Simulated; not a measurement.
## fcc Al (1 1 0) on germanium (0 0 1) (film strained to the substrate, faces as cut)

A periodic stack without vacuum, fcc Al (1 1 0) on germanium (0 0 1) (film strained to the substrate, faces as cut): substrate slab Ge24, film Al24, surface cells [[-2, 0], [-1, -1]] and [[0, 3], [-1, 0]], film strained by -5.0 and +0.8 %, faces Ge/Ge and Al/Al as cut.

The start was prepared with a machine-learned potential, and the result is one local minimum, with the in-plane cell held and forces under 0.04 eV/Å; the film can end far from its bulk form.

All values below come from PBE (plane waves to 420 eV, PAW). No spin–orbit coupling; the runs are not spin-polarised; PBE gaps are too small against experiment. Its k-point mesh 3×6×1, Fermi–Dirac width 0.05 eV.

```
Item                                                                                        Value
--------------------------------------------------------------------------------  ---------------
interface area                                                                            33.2 Å²
period                                                                                    29.23 Å
gaps between the outermost planes at the two interfaces                           1.34 and 1.39 Å
Al–Ge contacts across the interfaces within 1.22 times the sum of covalent radii  11, mean 2.72 Å
```

```
AlGe
1.0
    8.14586     0.00004    -0.01364
    0.00002     4.07288     0.02091
    0.28925    -0.18519    29.23288
Ge Al
24 24
Cartesian
  4.05827   0.14991   2.14980
  8.08408   0.14200   2.21898
  6.09014   0.18243   0.61117
  1.96806   0.18251   0.76601
  6.07346   2.16887   5.09972
  2.02693   2.16751   5.07275
  4.06752   2.17719   3.62041
  8.10094   2.17046   3.66843
  4.04733   0.11606   7.96569
  8.12461   0.11700   7.93646
  6.07369   0.12510   6.52379
  2.02135   0.12375   6.50921
  6.09328   2.13857  10.85238
  2.00898   2.13926  10.82995
  4.05345   2.14560   9.41221
  8.11725   2.14602   9.38727
  4.02731   0.09035  13.70301
  8.15113   0.09086  13.71029
  6.09109   0.09502  12.29003
  2.00988   0.09585  12.25236
  6.08322   2.12127  16.57632
  2.02554   2.12195  16.77381
  4.02022   2.11982  15.16047
  8.15340   2.12054  15.17048
  7.43235   2.10881  19.62138
  1.99492   2.10997  19.68521
  4.70269   2.10955  19.61565
  0.64934   0.08005  18.22730
  3.33607   0.08011  18.19607
  6.07069   0.07713  18.10091
  4.71610   2.09490  22.54902
  7.42679   2.09634  22.54255
  1.99868   2.09508  22.56431
  6.06954   0.06532  21.03743
  0.64755   0.06531  21.13149
  3.35355   0.06554  21.11231
  2.01830   2.07586  25.54031
  4.72568   2.07970  25.44478
  7.43312   2.07854  25.47882
  3.36464   0.04936  24.03200
  6.08216   0.05126  24.02312
  0.65086   0.05155  24.04173
  7.45032   2.04579  28.41192
  2.03200   2.04608  28.47432
  4.76350   2.06009  28.33165
  0.65631   0.02269  26.95961
  3.38531   0.03224  26.96551
  6.09019   0.03439  26.91196
```
